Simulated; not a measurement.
monolayer 1T PtS2 under biaxial strain, atoms relaxed at each strain; no spin-orbit coupling. Depth of the conduction edge below the vacuum level, read on the runs' k-meshes; the valley that forms the edge may change with strain.

All values below come from PBE (plane waves to 420 eV, PAW).

| run | strain (%) | conduction edge below vacuum (eV) |
|---|---|---|
| -4 % | -4 | 4.50 |
| -2 % | -2 | 4.49 |
| +0 % | 0 | 4.59 |
| +2 % | 2 | 4.70 |
| +4 % | 4 | ? |
| +6 % | 6 | 4.91 |

**Question.** Fit a straight line y = a·x + b by least squares to the 5 complete rows (x: strain (%); y: conduction edge below vacuum (eV)).

**Answer.** the means are x̄ = 0.40 and ȳ = 4.6380; Σ(x − x̄)² = 59.200 and Σ(x − x̄)(y − ȳ) = 2.6040, so a = 0.044 and b = ȳ − a·x̄ = 4.620. The largest residual is 0.056. On average over this range the edge moves by -0.044 eV on the absolute scale for each 1 % of biaxial strain, but not evenly: between -4 % and -2 % it hardly moves, and from -2 % upwards it falls steadily.

**Question.** What does the line predict for the withheld row, +4 %, and what did the calculation give?

**Answer.** the line gives 4.80; the calculation gave 4.80, a miss of 0.00. That is closer than the line comes to most of the fitted rows (residuals up to 0.056), so the close match is partly luck: the line crosses the bent curve near this strain.
